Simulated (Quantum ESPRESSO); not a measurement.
Quantum ESPRESSO is run on the (001) slab of RbCl (cut from a parent of space group no. 225; 8 atoms in the cell), and the run fails. The aim is a self-consistent single point with DFT, LDA (PW92), plane waves, PseudoDojo standard norm-conserving (LDA) pseudopotentials.

Input as run:

```fortran
&control
  calculation = 'scf'
  prefix = 'run'
  outdir = './tmp/'
  pseudo_dir = './'
  tprnfor = .true.
  tefield = .true.
  dipfield = .true.
/
&system
  ibrav = 0
  nat = 8
  ntyp = 1
  ecutwfc = 60
  occupations = 'smearing'
  smearing = 'fd'
  degauss = 0.0073499
  edir = 3
  emaxpos = 0.970
  eopreg = 0.05
  eamp = 0.0
/
&electrons
  conv_thr = 1.0d-9
  mixing_beta = 0.3
  mixing_mode = 'local-TF'
/
ATOMIC_SPECIES
Cl    35.4500  Cl.upf
Rb    85.4678  Rb.upf
CELL_PARAMETERS angstrom
   4.67921500     0.00000000     0.00000000
  -4.67921500     4.67921500     0.00000000
   0.00000000     0.00000000    25.92610000
ATOMIC_POSITIONS angstrom
Cl   -2.36559586    2.33792766   11.38345051
Cl   -0.00145524    0.00306489    8.01997977
Cl   -2.26353750    2.28969899   17.88893122
Cl   -0.13157953   -0.11368621   14.69268384
Rb   -0.01393002    0.10991476   11.33307609
Rb   -2.31816266    2.29357338    8.01456122
Rb    0.09493191   -0.01531507   17.87827560
Rb   -2.35910111    2.45325159   14.49344176
K_POINTS automatic
4 3 1  0 0 0
```

Output, abridged:

```
     This program is part of the open-source Quantum ESPRESSO suite
     for quantum simulation of materials; please cite

Warning: card RB    85.4678  RB.UPF ignored

 %%%%%%%%%%%%%%%%%%%%%%%%%%%%%%%%%%%%%%%%%%%%%%%%%%%%%%%%%%%%%%%%%%%%%%%%%%%%%%
     Error in routine read_cards (5):
     species Rb in ATOMIC_POSITIONS is nonexistent
 %%%%%%%%%%%%%%%%%%%%%%%%%%%%%%%%%%%%%%%%%%%%%%%%%%%%%%%%%%%%%%%%%%%%%%%%%%%%%%

     stopping ...
```

Question: From the messages shown, name the fault and mend the input.

Answer: The fault is a species count that does not match the list of species. The number of species decides how many lines of the species card are read. To fix it, make the count match the list. The program stopped before any SCF iteration.

The sound input it was made from differs as follows (other fixes are possible):
```diff
-  ntyp = 1
+  ntyp = 2
```

With that input, the run converged in 29 iterations: free energy E − TS -4750.6553 eV; top of the valence band (on the code's own zero) -2.09 eV; gap on the k-point mesh 3.67 eV; largest force (vector length) 0.494 eV/Å (DFT, LDA (PW92), plane waves, PseudoDojo standard norm-conserving (LDA) pseudopotentials).

On the sound input: the starting cell comes from a database of computed structures (which also holds hypothetical and non-ambient phases and stackings), without a prior relaxation at this level. The slab is cut from that crystal, and its faces are unrelaxed. Its atoms were displaced at random. Spin polarisation is off, though cut faces can carry moments; a gap of a slab can lie between surface states.
